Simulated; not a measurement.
## What uniaxial strain ε_yy = +2.50 % does to Cu3N

Base system: Cu₃N (space group Pm-3m, No. 221; a = 3.765 Å). Axes: x, y, z lie along the cube axes.

Modification: uniaxial strain ε_yy = +2.50 %, all other strain components held at zero; the atoms relax in the strained cell.

Computed with PBEsol/PAW, spin-orbit coupling left out. Γ-centred 12×12×12 mesh, Fermi–Dirac width 0.05 eV.

```tsv
quantity	base	changed	shift
volume per atom	13.34 Å³	13.68 Å³	+0.334 Å³
space group	Pm-3m (No. 221)	P4/mmm (No. 123)	–
shortest interatomic distance	1.882 Å	1.882 Å	0.000 Å
energy relative to the base (free energy F)	0 meV/atom	+6.7 meV/atom	+6.7 meV/atom
pressure (mean of the normal stresses, compression positive)	0.0 GPa	-3.0 GPa	-3.0 GPa
band gap	zero	0.09 eV	–
gap character	–	indirect, A → R	–
smallest direct gap	0.55 eV	0.57 eV	+0.014 eV
electron mass	–	2.4 mₑ along x, 0.14 mₑ across (at R, the base's M along [011])	–
valley order (the lowest conduction-band minima on the path, energy above the VBM, named in the base's zone)	M along ⟨110⟩ 0.02 eV; Γ 1.10 eV	M along [011] 0.09 eV; M along [101] 0.10 eV; Γ 1.02 eV; X along [001] 1.51 eV	–
stress (xx, yy, zz, yz, xz, xy; compression positive) (rough)	–	(-1.4, -6.1, -1.4, 0.0, 0.0, 0.0) GPa	–
```

Final structure:

```
Cu3N
1.0
    3.76491     0.00000     0.00000
    0.00000     3.85903     0.00000
    0.00000     0.00000     3.76491
N Cu
1 3
Direct
  0.00000   0.00000   0.00000
  0.50000   0.00000   0.00000
  0.00000   0.00000   0.50000
  0.00000   0.50000   0.00000
```

Without a gap, meshes like the base's 12×12×12 leave anisotropic stresses uncertain by several tenths of a GPa, and small strain energies with them. Masses are band curvatures over ±0.01 Å⁻¹ around the edge. No phonon test of stability was made. All final runs are without spin polarisation. Gaps under 0.05 eV, about the width of the smearing, are given as zero. A zero or small gap of Cu3N can be the functional's error rather than a property of the material. Labels are those of the standard path for the cell's own space group.
